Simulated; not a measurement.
**LaAlO3: response to strain**

Consider LaAlO$_{3}$ (space group R-3c, No. 167; a = 5.412 Å, c = 13.193 Å (hexagonal axes)). Axes: x lies along a and z along c of the hexagonal cell.

Strains are applied to the cell and any free atomic positions relax; under biaxial strain the out-of-plane vector relaxes too.

Levels (PAW, earlier PAW set): PBE (420 eV, no spin-orbit coupling); PBEsol (420 eV, spin-orbit coupling left out).

The base cell above is that of PBE; each level relaxes its own structures.

| case | band gap, PBE | band gap, PBEsol |
|---|---|---|
| biaxial strain −0.81 %, plane normal [001], relaxed out of plane | 3.97 eV | ___ |
| biaxial strain +2.65 %, plane normal [001], relaxed out of plane | 4.01 eV | 3.93 eV |
| isotropic strain −3.97 % | 3.79 eV | 3.59 eV |
| isotropic strain +0.34 % | 4.03 eV | ___ |
| isotropic strain +1.09 % | 4.05 eV | 3.98 eV |
| uniaxial strain ε_xx = +2.33 % | 3.84 eV | 3.71 eV |
| strain tensor (xx, yy, zz, yz, xz, xy) = (−2.56, +0.03, +0.38, −1.06, +0.57, +1.22) % | 3.88 eV | ___ |

### Question
Some entries are withheld; estimate them.

### Answer

- biaxial strain −0.81 %, plane normal [001], relaxed out of plane, band gap, PBEsol: 3.88 eV
- isotropic strain +0.34 %, band gap, PBEsol: 3.95 eV
- strain tensor (xx, yy, zz, yz, xz, xy) = (−2.56, +0.03, +0.38, −1.06, +0.57, +1.22) %, band gap, PBEsol: 3.75 eV

PBE lies above PBEsol in every row, by 0.07 eV to 0.20 eV. They put the cases in the same order.

Stability against distortions was not tested.
